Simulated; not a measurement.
(BaTiO3)4/(PbTiO3)4 cubic perovskite (001) superlattice on SrTiO3 (BaTiO3 and PbTiO3 held in this type, which need not be the stable form; untilted and non-polar, as the cell's symmetry holds it, where a distortion can lie lower), space group P4/mmm.

The geometry comes from a PBE relaxation.

```yaml
crystal:
  lattice:
    - [3.93647, 0.00000, 0.00000]
    - [0.00000, 3.93647, 0.00000]
    - [0.00000, 0.00000, 32.30679]
  atoms:
    - { symbol: Ba, position: [0.00000, 0.00000, 0.00058] }
    - { symbol: O, position: [0.50000, 0.50000, 0.00065] }
    - { symbol: Ti, position: [0.50000, 0.50000, 0.06376] }
    - { symbol: O, position: [0.50000, 0.00000, 0.06376] }
    - { symbol: O, position: [0.00000, 0.50000, 0.06376] }
    - { symbol: Ba, position: [0.00000, 0.00000, 0.12704] }
    - { symbol: O, position: [0.50000, 0.50000, 0.12703] }
    - { symbol: Ti, position: [0.50000, 0.50000, 0.19025] }
    - { symbol: O, position: [0.50000, 0.00000, 0.19025] }
    - { symbol: O, position: [0.00000, 0.50000, 0.19025] }
    - { symbol: Ba, position: [0.00000, 0.00000, 0.25347] }
    - { symbol: O, position: [0.50000, 0.50000, 0.25348] }
    - { symbol: Ti, position: [0.50000, 0.50000, 0.31674] }
    - { symbol: O, position: [0.50000, 0.00000, 0.31675] }
    - { symbol: O, position: [0.00000, 0.50000, 0.31675] }
    - { symbol: Ba, position: [0.00000, 0.00000, 0.37993] }
    - { symbol: O, position: [0.50000, 0.50000, 0.37986] }
    - { symbol: Ti, position: [0.50000, 0.50000, 0.44329] }
    - { symbol: O, position: [0.50000, 0.00000, 0.44317] }
    - { symbol: O, position: [0.00000, 0.50000, 0.44317] }
    - { symbol: Pb, position: [0.00000, 0.00000, 0.50482] }
    - { symbol: O, position: [0.50000, 0.50000, 0.50482] }
    - { symbol: Ti, position: [0.50000, 0.50000, 0.56678] }
    - { symbol: O, position: [0.50000, 0.00000, 0.56675] }
    - { symbol: O, position: [0.00000, 0.50000, 0.56675] }
    - { symbol: Pb, position: [0.00000, 0.00000, 0.62842] }
    - { symbol: O, position: [0.50000, 0.50000, 0.62847] }
    - { symbol: Ti, position: [0.50000, 0.50000, 0.69025] }
    - { symbol: O, position: [0.50000, 0.00000, 0.69025] }
    - { symbol: O, position: [0.00000, 0.50000, 0.69025] }
    - { symbol: Pb, position: [0.00000, 0.00000, 0.75209] }
    - { symbol: O, position: [0.50000, 0.50000, 0.75204] }
    - { symbol: Ti, position: [0.50000, 0.50000, 0.81373] }
    - { symbol: O, position: [0.50000, 0.00000, 0.81376] }
    - { symbol: O, position: [0.00000, 0.50000, 0.81376] }
    - { symbol: Pb, position: [0.00000, 0.00000, 0.87569] }
    - { symbol: O, position: [0.50000, 0.50000, 0.87569] }
    - { symbol: Ti, position: [0.50000, 0.50000, 0.93722] }
    - { symbol: O, position: [0.50000, 0.00000, 0.93734] }
    - { symbol: O, position: [0.00000, 0.50000, 0.93734] }
```

The numbers are results of HSE06 (plane waves to 420 eV, PAW), not measurements. No spin–orbit coupling; the runs are not spin-polarised; with elements this heavy it can move edges by tenths of an eV. Its k-point mesh 4×4×1, Fermi–Dirac width 0.01 eV. HSE06 ran on meshes of its own (4×4×1); its edges and gaps are taken over the mesh and over extra points off it, mostly where PBE has its edges.

Problem. List the levels next to the gap at (0.000, 0.500, 0.000) of this cell's own (folded) zone, from the top of the valence band (the table ends after a fixed count of bands, which can cut a degenerate set).

Solution. 
| band | E − E_v (eV) |
|---|---|
| v4 | -0.602 |
| v3 | -0.586 |
| v2 | -0.275 |
| v1 | 0.000 |
| c1 | 2.830 |
| c2 | 3.103 |
| c3 | 3.104 |
| c4 | 3.706 |
